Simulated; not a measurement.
A structure of (Ru,Re) alloy cell Re7Ru (hexagonal close-packed start) off equilibrium:

```
CELL_PARAMETERS angstrom
      1.38791    -7.21304    -4.47689
     -1.38816     7.21297    -4.47685
      6.94115     2.40453     4.47708
ATOMIC_POSITIONS crystal
  Re 0.54179 0.37685 0.16792
  Re 0.29392 0.50148 0.04448
  Re 0.79326 0.99941 0.04335
  Re 0.29047 0.99944 0.54007
  Ru 0.54379 0.62763 0.41758
  Re 0.04133 0.12409 0.41574
  Re 0.29204 0.75027 0.29276
  Re 0.79272 0.24993 0.29346
  Ru 0.04188 0.87521 0.16700
  Re 0.54029 0.12418 0.91517
  Re 0.29082 0.24874 0.79081
  Re 0.54095 0.87391 0.66478
  Re 0.04045 0.37419 0.66549
  Re 0.79109 0.49990 0.54149
  Re 0.04129 0.62615 0.91674
  Re 0.79220 0.75041 0.79226
  Re 0.45854 0.12433 0.33332
  Re 0.20924 0.24969 0.20879
  Re 0.70938 0.75028 0.20844
  Re 0.20719 0.75077 0.70804
  Re 0.45770 0.37492 0.58166
  Ru 0.95564 0.87418 0.58169
  Re 0.20854 0.49982 0.45738
  Ru 0.70826 0.99785 0.45819
  Re 0.95785 0.62636 0.33397
  Re 0.45954 0.87536 0.08549
  Re 0.20698 0.99977 0.95778
  Re 0.45941 0.62575 0.83406
  Re 0.95786 0.12339 0.83208
  Re 0.70767 0.24880 0.70668
  Re 0.95944 0.37590 0.08438
  Re 0.70845 0.50105 0.95895
```

All values below come from PBE (plane waves to 420 eV, PAW). Spin–orbit coupling is left out; the runs are not spin-polarised. Its k-point mesh 5×5×5, Fermi–Dirac width 0.05 eV.

**Question.** What forces act on the atoms (eV/Å, in the order given), and what is the pressure?

**Answer.** 
```tsv
atom	Fx	Fy	Fz
Re1	-0.199	-0.051	0.056
Re2	-0.271	-0.282	0.068
Re3	-0.001	0.183	-0.057
Re4	-0.102	-0.096	0.233
Ru5	-0.026	-0.122	0.081
Re6	-0.053	0.089	0.287
Re7	0.184	0.142	-0.180
Re8	-0.270	-0.049	0.179
Ru9	-0.030	-0.039	-0.002
Re10	0.328	-0.034	-0.069
Re11	0.060	0.167	0.112
Re12	-0.060	0.114	-0.109
Re13	0.158	-0.110	0.168
Re14	0.059	0.390	-0.226
Re15	-0.045	0.059	0.077
Re16	-0.145	-0.336	-0.077
Re17	-0.123	-0.156	0.141
Re18	0.026	0.079	-0.072
Re19	0.410	0.241	0.075
Re20	-0.232	-0.141	0.002
Re21	0.168	0.082	-0.203
Ru22	0.021	-0.090	-0.018
Re23	0.192	0.058	-0.147
Ru24	-0.071	0.026	-0.082
Re25	0.186	-0.150	-0.197
Re26	-0.089	0.146	-0.114
Re27	0.072	0.030	0.077
Re28	-0.211	0.016	0.123
Re29	0.056	0.237	-0.134
Re30	0.287	-0.119	0.012
Re31	-0.217	-0.106	0.112
Re32	-0.065	-0.176	-0.119
```

Pressure: -3.52 GPa.
